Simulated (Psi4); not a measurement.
Psi4 1.11, PBE0/def2-svp: Ta(OH)3(Me)2 ([CH3][Ta]([CH3])([OH])([OH])[OH]), 15 atoms. The geometry is a generated start, not checked to be a minimum at this level.

```yaml
task: gradient
method: pbe0
basis: def2-svp
memory: 7 GB
scf_type: df (default)
guess: auto, which took SAD (default)
diis_max_vecs: 10 (default)
scf_initial_accelerator: adiis (default)
e_convergence: 1e-08 (default)
d_convergence: 1e-08 (default)
effective_core_potentials: those of the basis set, past Kr
basis functions (reference run): 147
grid points (reference run): 2726349
```

```xyz
15

Ta     0.4094    -0.2091    -0.1714
O      1.9771    -0.9938    -1.0872
H      2.0879    -1.0128    -2.0415
O      1.1632    -0.5323     1.4229
H      1.7249    -0.8073     2.1479
O     -0.4156     0.1360    -1.7412
H     -0.8954     0.2836    -2.5566
C     -1.4533    -1.3663     0.4963
H     -1.5299    -2.3227    -0.0193
H     -2.3623    -0.8074     0.2767
H     -1.4432    -1.5731     1.5650
C      0.2099     2.0113     0.3625
H      0.8501     2.6221    -0.2725
H      0.4892     2.2106     1.3954
H     -0.8121     2.3612     0.2230
```

Yardstick: the run with dft_radial_points = 200, dft_spherical_points = 974, dft_pruning_scheme = none (default), which is not proven converged either. One run each, on a shared machine, so no times are given.

Settings tried, all else as in the reference:
- dft_radial_points = 50, dft_spherical_points = 194
- dft_radial_points = 25, dft_spherical_points = 50
- dft_radial_points = 150, dft_spherical_points = 770
- dft_radial_points = 35, dft_spherical_points = 110
- dft_radial_points = 75 (default), dft_spherical_points = 434
- dft_radial_points = 75 (default), dft_spherical_points = 302 (default), dft_pruning_scheme = treutler
- dft_radial_points = 99, dft_spherical_points = 590
- dft_radial_points = 99, dft_spherical_points = 590, dft_pruning_scheme = treutler
- dft_radial_points = 75 (default), dft_spherical_points = 302 (default)

Which of these stay within 0.10 meV/atom in energy, 1.0 meV/Å in forces (largest component) of the reference run?

Within it: dft_radial_points = 150, dft_spherical_points = 770. At the edge (between 0.75 and 1.33 times the tolerance): dft_radial_points = 99, dft_spherical_points = 590. Outside: dft_radial_points = 75 (default), dft_spherical_points = 434; dft_radial_points = 99, dft_spherical_points = 590, dft_pruning_scheme = treutler; dft_radial_points = 75 (default), dft_spherical_points = 302 (default), dft_pruning_scheme = treutler; dft_radial_points = 75 (default), dft_spherical_points = 302 (default); dft_radial_points = 50, dft_spherical_points = 194; dft_radial_points = 35, dft_spherical_points = 110; dft_radial_points = 25, dft_spherical_points = 50.

```
setting                                                                                                grid points  energy against the reference  difference in forces (largest component)
-----------------------------------------------------------------------------------------------------  -----------  ----------------------------  ----------------------------------------
the reference                                                                                              2726349                             —                                         —
dft_radial_points = 150, dft_spherical_points = 770                                                        1626535          under 0.001 meV/atom                                0.60 meV/Å
dft_radial_points = 99, dft_spherical_points = 590                                                          825734          under 0.001 meV/atom                                 1.2 meV/Å
dft_radial_points = 75 (default), dft_spherical_points = 434                                                462603               +0.011 meV/atom                                 2.0 meV/Å
dft_radial_points = 99, dft_spherical_points = 590, dft_pruning_scheme = treutler                           457442              +0.0076 meV/atom                                 2.1 meV/Å
dft_radial_points = 75 (default), dft_spherical_points = 302 (default), dft_pruning_scheme = treutler       187199              −0.0059 meV/atom                                 5.3 meV/Å
dft_radial_points = 75 (default), dft_spherical_points = 302 (default)                                      322141               −0.013 meV/atom                                 5.4 meV/Å
dft_radial_points = 50, dft_spherical_points = 194                                                          140057               −0.083 meV/atom                                 8.6 meV/Å
dft_radial_points = 35, dft_spherical_points = 110                                                           55744                 +4.4 meV/atom                                  36 meV/Å
dft_radial_points = 25, dft_spherical_points = 50                                                            18136                  −19 meV/atom                                 290 meV/Å
```

Total energies are compared; such shifts often cancel in part in energy differences. The gradients leave out the derivatives of the grid weights. No test of the SCF solution's stability was run. Also tried and not ranked: dft_radial_points = 75 (default), dft_spherical_points = 302 (default), dft_pruning_scheme = robust (same energy as a listed run); dft_radial_points = 99, dft_spherical_points = 590, dft_pruning_scheme = robust (same energy as a listed run). The tolerance is a choice made for this comparison.
